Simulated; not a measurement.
Start of a relaxation of (AlN)4/(ZnO)4 wurtzite (10-10) superlattice on ZnO -3.0%:

```
CELL_PARAMETERS angstrom
      3.18110     0.00000     0.00000
      0.00000     5.13499     0.00000
      0.00000     0.00000    22.23447
ATOMIC_POSITIONS crystal
  Al 0.00000 0.00000 0.00000
  N  0.00000 0.37600 0.00000
  Al 0.50000 0.50000 0.03986
  N  0.50000 0.87600 0.03986
  Al 0.50000 0.00000 0.11958
  N  0.50000 0.37600 0.11958
  Al 0.00000 0.50000 0.15944
  N  0.00000 0.87600 0.15944
  Al 0.00000 0.00000 0.23917
  N  0.00000 0.37600 0.23917
  Al 0.50000 0.50000 0.27903
  N  0.50000 0.87600 0.27903
  Al 0.50000 0.00000 0.35875
  N  0.50000 0.37600 0.35875
  Al 0.00000 0.50000 0.39861
  N  0.00000 0.87600 0.39861
  Zn 0.00000 0.00000 0.48194
  O  0.00000 0.37600 0.48194
  Zn 0.50000 0.50000 0.52541
  O  0.50000 0.87600 0.52541
  Zn 0.50000 0.00000 0.61236
  O  0.50000 0.37600 0.61236
  Zn 0.00000 0.50000 0.65583
  O  0.00000 0.87600 0.65583
  Zn 0.00000 0.00000 0.74278
  O  0.00000 0.37600 0.74278
  Zn 0.50000 0.50000 0.78625
  O  0.50000 0.87600 0.78625
  Zn 0.50000 0.00000 0.87319
  O  0.50000 0.37600 0.87319
  Zn 0.00000 0.50000 0.91667
  O  0.00000 0.87600 0.91667
```

Computed with PBE (plane waves to 420 eV, PAW). Spin–orbit coupling is left out. Its k-point mesh 8×5×1, Fermi–Dirac width 0.01 eV.

Held fixed: cell quantities a, b, angles; free forces relaxed under 0.02 eV/Å.

Task: What does it relax into, and how much energy is released?

Result: The energy falls by 0.707 eV, and the end has space group Pmc2_1, which the start had and the run cannot lower.

```
CELL_PARAMETERS angstrom
      3.18110     0.00000     0.00000
      0.00000     5.13499     0.00000
      0.00000     0.00000    22.38894
ATOMIC_POSITIONS crystal
  Al 0.00000 0.99361 0.00092
  N  0.00000 0.36219 0.00369
  Al 0.50000 0.48732 0.04008
  N  0.50000 0.86475 0.03805
  Al 0.50000 0.98777 0.11936
  N  0.50000 0.36544 0.12095
  Al 0.00000 0.48700 0.15963
  N  0.00000 0.86538 0.15819
  Al 0.00000 0.98700 0.23897
  N  0.00000 0.36538 0.24042
  Al 0.50000 0.48777 0.27925
  N  0.50000 0.86544 0.27766
  Al 0.50000 0.98732 0.35853
  N  0.50000 0.36475 0.36056
  Al 0.00000 0.49361 0.39769
  N  0.00000 0.86219 0.39492
  Zn 0.00000 0.99137 0.47791
  O  0.00000 0.39389 0.47653
  Zn 0.50000 0.50744 0.52497
  O  0.50000 0.89535 0.52764
  Zn 0.50000 0.00707 0.61163
  O  0.50000 0.39555 0.60918
  Zn 0.00000 0.50818 0.65587
  O  0.00000 0.89569 0.65821
  Zn 0.00000 0.00818 0.74274
  O  0.00000 0.39569 0.74040
  Zn 0.50000 0.50707 0.78698
  O  0.50000 0.89555 0.78943
  Zn 0.50000 0.00744 0.87364
  O  0.50000 0.39535 0.87097
  Zn 0.00000 0.49137 0.92070
  O  0.00000 0.89389 0.92208
```
